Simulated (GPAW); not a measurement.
**Habitual settings against a tight run: GePt (Pnma, 8 atoms in the cell)**

Self-consistent single point.

```
GePt
1.0
    5.84293     0.00000     0.00000
    0.00000     3.78635     0.00000
    0.00000     0.00000     6.20385
Ge Pt
4 4
Direct
  0.81393   0.75000   0.58801
  0.18607   0.25000   0.41199
  0.68607   0.25000   0.08801
  0.31393   0.75000   0.91199
  0.00185   0.75000   0.19271
  0.99815   0.25000   0.80729
  0.49815   0.25000   0.69271
  0.50185   0.75000   0.30729
```

Level of theory: revPBE, GPAW PAW datasets revPBE (gpaw-data 1.0.1) (plane waves; GPAW).

Base settings: mode = pw; ecut = 550 eV; xc = revPBE; kpts = 4 6 4; mesh shift (steps) = 0 0 0; occupations.name = methfessel-paxton; occupations.width = 0.1 eV; occupations.order = 1; nbands = -16; convergence.forces = 0.001 eV/Å; symmetry.symmorphic = false; symmetry.tolerance = 0.0005.

Tight run (finer mesh or higher cutoff; not a proven limit): ecut: 550 eV → 770 eV; kpts: 4 6 4 → 6 9 6; convergence.forces: 0.001 eV/Å → default; convergence.energy: default → 1e-11 eV/electron; convergence.density: default → 2e-07 e/electron; convergence.eigenstates: default → 1e-15. It gave Fermi level (on the code's own zero) 9.95 eV; pressure -0.58 GPa; largest force (vector length) 0.037 eV/Å.

Quick runs, as changes from the base:
- A: the base itself
- B: ecut: 550 eV → 330 eV; kpts: 4 6 4 → 3 3 3; kpts_shift: 0 0 0 → 0.5 0.5 0.5; occupations.width: 0.1 eV → 0.5 eV; convergence.forces: 0.001 eV/Å → default; convergence.energy: default → 1e-05 eV/electron; convergence.density: default → 0.0002 e/electron; convergence.eigenstates: default → 1e-09
- C: ecut: 550 eV → 385 eV; xc: revPBE → LDA; kpts: 4 6 4 → 4 4 4; convergence.forces: 0.001 eV/Å → default; convergence.energy: default → 1e-06 eV/electron; convergence.density: default → 5e-05 e/electron; convergence.eigenstates: default → 1e-10; potentials: GPAW PAW datasets LDA (gpaw-data 1.0.1) [LDA (Perdew-Wang 92)]
- D: kpts: 4 6 4 → 4 4 4; occupations.name: methfessel-paxton → marzari-vanderbilt; occupations.width: 0.1 eV → 0.272 eV; occupations.order: 1 → default
- E: ecut: 550 eV → 275 eV; kpts: 4 6 4 → 4 4 4; convergence.forces: 0.001 eV/Å → default; convergence.energy: default → 1e-06 eV/electron; convergence.density: default → 5e-05 e/electron; convergence.eigenstates: default → 1e-10

Energies are extrapolated to zero smearing width, which holds to low order in the width alone.

Dashes: pressure of B, C, E, not trusted under the cutoff at which GPAW's stress was checked; energy of C, another energy zero.

† marks runs with another functional, U, potentials or spin treatment: their distance from the tight run is not a convergence error alone.

The count of work is k-points × plane waves × bands × iterations; it is no time. Core times come from one kind of shared machine and are given to one figure; runs under 30 s give none.

The starting cell comes from a database of computed structures (which also holds hypothetical and non-ambient phases and stackings), without a prior relaxation at this level. Its lattice was rescaled by a random factor within 2.5 % of one. Spin polarisation is off.

| run | energy less tight (meV/atom) | pressure less tight (GPa) | largest miss in a force vector (eV/Å) | count of work / tight | core time / tight (rough) |
|---|---|---|---|---|---|
| A | -0.8 | -0.12 | 0.037 | 0.13 | 0.2 |
| B | 89.9 | – | 0.170 | 0.012 | 0.02 |
| C† | – | – | 0.169 | 0.061 | 0.06 |
| D | 16.0 | -0.27 | 0.050 | 0.091 | 0.09 |
| E | 266.6 | – | 0.037 | 0.034 | 0.03 |

Among the runs at the tight run's level, the energy misses run from 0.8 to 266.6 meV/atom.

Left out of this page: 1 run of the series outside the window shown, repeating another row's setting, or not comparable.
